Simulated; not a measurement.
```yaml
crystal:
  lattice:
    - [-0.00666, 4.96735, 5.03059]
    - [-0.00219, -5.02566, 5.08855]
    - [5.23408, -4.99884, 0.02437]
  atoms:
    - { symbol: Hf, position: [0.27458, 0.97307, 0.03154] }
    - { symbol: Hf, position: [0.76472, 0.47055, 0.02623] }
    - { symbol: Ta, position: [0.20360, 0.53734, 0.95149] }
    - { symbol: Ta, position: [0.72547, 0.01956, 0.98149] }
    - { symbol: Ta, position: [0.75122, 0.99364, 0.46956] }
    - { symbol: Hf, position: [0.23749, 0.50158, 0.46991] }
    - { symbol: Ta, position: [0.75109, 0.50069, 0.52416] }
    - { symbol: Hf, position: [0.25124, 0.98914, 0.53457] }
    - { symbol: O, position: [0.41026, 0.96933, 0.36947] }
    - { symbol: O, position: [0.90840, 0.46224, 0.37733] }
    - { symbol: O, position: [0.23999, 0.65006, 0.64710] }
    - { symbol: O, position: [0.72244, 0.15772, 0.62847] }
    - { symbol: O, position: [0.52241, 0.34162, 0.13013] }
    - { symbol: O, position: [0.03080, 0.84049, 0.13531] }
    - { symbol: O, position: [0.08570, 0.30292, 0.85594] }
    - { symbol: O, position: [0.60151, 0.79604, 0.87723] }
    - { symbol: N, position: [0.83754, 0.64795, 0.71892] }
    - { symbol: O, position: [0.34760, 0.15185, 0.73462] }
    - { symbol: N, position: [0.89095, 0.09341, 0.26301] }
    - { symbol: O, position: [0.40232, 0.58794, 0.27642] }
    - { symbol: N, position: [0.10705, 0.87159, 0.77436] }
    - { symbol: O, position: [0.61444, 0.37243, 0.76512] }
    - { symbol: N, position: [0.64008, 0.84928, 0.23383] }
    - { symbol: O, position: [0.13110, 0.37156, 0.22381] }
```

The mixing enthalpy is taken against the end members in the polar orthorhombic (Pca2_1) type (which need not be the stable form of every end member), relaxed in the same cell and mesh.

Methods: PBE (plane waves to 420 eV, PAW); PBE with spin-orbit coupling (plane waves to 420 eV, PAW); HSE06 (plane waves to 420 eV, PAW). Geometries and values that name no level are of the first. Values not marked SOC have no spin–orbit coupling; the runs are not spin-polarised; PBE gaps are too small against experiment. Its k-point mesh 4×4×4, Fermi–Dirac width 0.01 eV. HSE06 ran on meshes of its own (3×3×3); its edges and gaps are taken over the mesh and over extra points off it, mostly where PBE has its edges.

Give the composition and order of this alloy cell, and its volume, bond lengths, mixing enthalpy and gap.

A 24-atom cell of (Hf,Ta)O(O,N) started in the polar orthorhombic (Pca2_1) structure, site fractions Hf 0.500, Ta 0.500, O 0.500, N 0.500, short-range order -0.25 among the nearest mixed sites of the first mixed sublattice (0 is random, a negative value favours unlike neighbours), space group P1 at the end.
```
Property                                                                                                Value
----------------------------------------------------------  -------------------------------------------------
volume per atom                                                                                      11.02 Å³
Hf–O bonds (within 1.22 times the sum of covalent radii)         2.163 Å on average, from 2.020 to 2.315 (22)
O–Ta bonds (within 1.22 times the sum of covalent radii)         2.127 Å on average, from 1.938 to 2.298 (18)
N–Ta bonds (within 1.22 times the sum of covalent radii)         2.094 Å on average, from 1.987 to 2.244 (10)
Hf–N bonds (within 1.22 times the sum of covalent radii)          2.199 Å on average, from 2.142 to 2.279 (6)
mixing enthalpy per site of the first mixed sublattice                                                148 meV
departure of the mean lattice parameter from Vegard's line  under 0.15 %, inside the noise of the relaxations
PBE gap over the mesh and listed points off it                                                        2.70 eV
HSE06 gap (3×3×3 mesh)                                                                                3.90 eV
PBE+SOC gap over the mesh and listed points off it                                                    2.64 eV
```
